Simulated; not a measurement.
One structure in several materials: (110) film, 6 layers, bare, biaxial strain +1.5 %. Model cells with vacuum, each cut from its own PBE crystal and relaxed in the symmetry of the start; in-plane lattice held, smallest surface cell. Spin was allowed only where a name says so.

Candidates: KCl (rock salt); PbS (rock salt); CaO (rock salt); SrO (rock salt). No spin-orbit coupling.

### Question
Order them by gap (lowest first) at the level PBE run with an electronic-structure code.

### Answer
PbS (rock salt) (1.2 eV), SrO (rock salt) (1.8 eV), CaO (rock salt) (2.3 eV), KCl (rock salt) (4.3 eV)
